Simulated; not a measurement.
For HgF (I4/mmm, No. 139; cell taken from a computed entry), LDA (PAW) gives:

```
Quantity                               Value
------------------------------  ------------
equilibrium lattice constant a       3.537 Å
lattice parameter c                 10.884 Å
cohesive energy                 2.64 eV/atom
band gap                             1.32 eV
```

Task: What does r²SCAN+rVV10 (PAW) give for the same quantities?

Result: 
- lattice constant a: 3.594 Å (goes up by 1.6 %)
- lattice parameter c: 11.013 Å (increases by 1.2 %)
- cohesive energy: 2.19 eV/atom (shrinks by 0.45 eV/atom)
- band gap: 1.56 eV (grows by 0.24 eV)

Changes are worked out from the printed values.

Unless a cell is named, each level is at its own relaxed cell (LDA 17.02, r²SCAN+rVV10 17.78 Å³/atom).

Levels without +SOC leave out spin–orbit coupling, which shifts energies and cells of such heavy elements.

Spin–orbit coupling is included only where a level's name says +SOC; with heavier elements it mostly lowers gaps and can invert bands. Density-functional gaps are differences of (generalised) Kohn–Sham levels.

Caveats: the relaxation could not lower the start's symmetry, so the cell can be a saddle point above a distorted one (LDA, r²SCAN+rVV10). The program's density-functional and Hartree–Fock values are scalar-relativistic unless marked +SOC, with PAW data made under PBE.
